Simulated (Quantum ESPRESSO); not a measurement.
## σxx against uniaxial strain in rock-salt HfN (space group 225): C11 (Quantum ESPRESSO, LDA)

```
HfN
1.0
    0.00000     2.23360     2.23360
    2.20009     0.00000     2.23360
    2.20009     2.23360     0.00000
Hf N
1 1
Cartesian
  0.00000   0.00000   0.00000
  2.20009   2.23360   2.23360
```

Computed with LDA (PZ), GBRV 1.5 ultrasoft (LDA) pseudopotentials (plane waves; Quantum ESPRESSO 7.5). Settings: ecutwfc = 52 Ry; ecutrho = 416 Ry; occupations = smearing; smearing = fd; degauss = 0.0036749 Ry; potentials = {Hf: hf_lda_v1.uspp.F.UPF, N: n_lda_v1.2.uspp.F.UPF}; K_POINTS = automatic 26 26 26 0 0 0; conv_thr = 1e-10 Ry. The cell above is the first row's. The rows stretch one cube axis (x) by the strain ε and hold the other two. Stress is positive in tension. In all rows fractional positions and the k mesh are held.

```
ε (%)  σxx (GPa)
-----  ---------
-1.5           ?
-1.0       -7.06
-0.5       -3.33
0.0         0.19
0.5         3.52
1.0         6.66
1.5         9.62
2.0        12.40
```

Taking a parabola for σxx over the 7 complete rows: Least squares gives σxx = 0.185 + 6.8598·ε - 0.3776·ε². Residuals (row less fit): -0.008, 0.009, 0.005, -0.001, -0.007, -0.005, 0.006; standard error 0.008 (degrees of freedom: 4). The slope at ε = 0, 6.8598 GPa per cent, gives C11 ≈ 100 × 6.8598 = 686 GPa, for the static lattice.

Estimate the missing σxx (ε = -1.5); what did the run itself give?

σxx = 0.185 + 6.8598 × (-1.5) - 0.3776 × (-1.5)² = -10.954 GPa. The calculation gives -11.01 GPa, 0.056 GPa below the prediction (0.2 % of the range of σxx in the table). The row lies outside the fitted rows, so this is an extrapolation. From the scatter of the fitted rows alone, a prediction at this place has a standard error of 0.016 GPa, so the miss is 3.6 times that.

Carrying the step between the two nearest rows on in a straight line would have given -10.79, off by 0.22; series whose last step already gives the withheld value aren't shown. The reference cell has the volume at which an earlier scan in this program and functional put its minimum by a fit. The runs keep the symmetry of the cell, so they don't test it for distortions. The unstrained cell stands at a pressure of -0.19 GPa, and the constants belong to that pressure. By symmetry this strain leaves no force on the atoms; the largest in the rows is 0.000 eV/Å. Spin-orbit coupling is off. Without a gap such slopes are sensitive to mesh and smearing. Cutoffs and mesh are single choices, not tested for convergence of this quantity. Series with a scatter that would blur these digits, or in which a gap closes, are not shown. Strain series were run only where this level's volume lies within 10 % of a first guess from the measured size.

The residuals aren't random: their signs run as a cubic term left out of the fit would make them, and such a term also puts the withheld value below the parabola. Terms beyond the fitted order are thus a likelier cause of the miss than numerical noise in single rows.
